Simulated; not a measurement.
Results of LDA (PAW) for PbI2 (R-3m, No. 166, 6 atoms in the cell; start mp-540789).

Run with plane-wave cutoff 520 eV, 8×8×8 k mesh, Fermi–Dirac smearing 0.01 eV, scalar-relativistic PAW data made under PBE.

Cell (relaxed at this level):

```
CELL_PARAMETERS angstrom
      2.23208     1.28869    13.64746
     -2.23208     1.28869    13.64746
      0.00000    -2.57738    13.64746
ATOMIC_POSITIONS crystal
  Pb 0.00000 0.00000 0.00000
  Pb 0.50000 0.50000 0.50000
  I  0.87891 0.87891 0.87891
  I  0.12109 0.12109 0.12109
  I  0.71223 0.71223 0.71223
  I  0.28777 0.28777 0.28777
```

Task: Estimate the band gap and bulk modulus B0 that the calculation returns.

Result: 
band gap: 1.93 eV (on the SCF k mesh)
bulk modulus B0: 16.6 GPa

Note: the relaxation could not lower the start's symmetry, so the cell can be a saddle point above a distorted one; the bulk modulus is −V dP/dV from two relaxed cells at ±2 % in volume.

Spin–orbit coupling is not included; with these elements it can move the gap by several tenths of an eV or more.

Static lattice: no zero-point or thermal effects.

A start named mp-… is a Materials Project structure, which need not be a measured phase.
